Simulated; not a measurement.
Start from MoSe$_{2}$ in the 2H-MoS2 type structure (space group P6_3/mmc, No. 194; a = 3.277 Å, c = 12.732 Å; layered, stacked along the Cartesian z axis).

It is then changed as follows: a free-standing slab of 3 layers (9 atoms, 3 a layer) is cut normal to the stacking axis, with 15 Å of vacuum and the in-plane cell relaxed.

Levels (PAW): PBE-D3(BJ) (420 eV, no SOC); r2SCAN (500 eV, without spin-orbit coupling); HSE06 (420 eV, no spin-orbit coupling); PBE+SOC (420 eV, with spin-orbit coupling).

One geometry, relaxed with PBE-D3(BJ), under each level:

Notes on the quantities. hole mass: in plane.

The valence-band top lists the three highest levels at Γ (Kramers pairs under SOC), from the VBM.

```csv
level,band gap,lowest conduction level above the VBM at special points,valence-band top at Γ,hole mass
PBE-D3(BJ),0.92 eV,K 1.23 eV; M 1.63 eV; Γ 2.54 eV,"0.00, -0.23, -0.92 eV",0.93 mₑ (at Γ)
r2SCAN,1.08 eV,K 1.31 eV; M 1.73 eV; Γ 2.66 eV,–,–
HSE06,?,?,–,–
PBE+SOC,0.94 eV,K 1.20 eV; M 1.61 eV; Γ 2.39 eV,"0.00, -0.23, -0.91 eV",0.92 mₑ (at Γ)
```

Q: Give the withheld HSE06 results.

A: 
- HSE06, band gap: 1.43 eV
- HSE06, lowest conduction level above the VBM at special points: K 1.70 eV; M 2.21 eV; Γ 3.21 eV

Single points use the geometry relaxed with PBE-D3(BJ). The hybrid gap comes from the SCF mesh plus the semilocal run's edge points and a few special points and is an upper bound. The r2SCAN and PBE+SOC gaps are read on the 12 × 12 × 1 SCF mesh, which can miss the conduction-band minimum, so they are upper bounds too, and the slightly larger gap under PBE+SOC than under PBE-D3(BJ) can't be read as an effect of spin-orbit coupling. Effective masses come from finite differences of ±0.01 Å⁻¹. No phonon test of stability was made. Labels are those of the standard path for the cell's own space group.
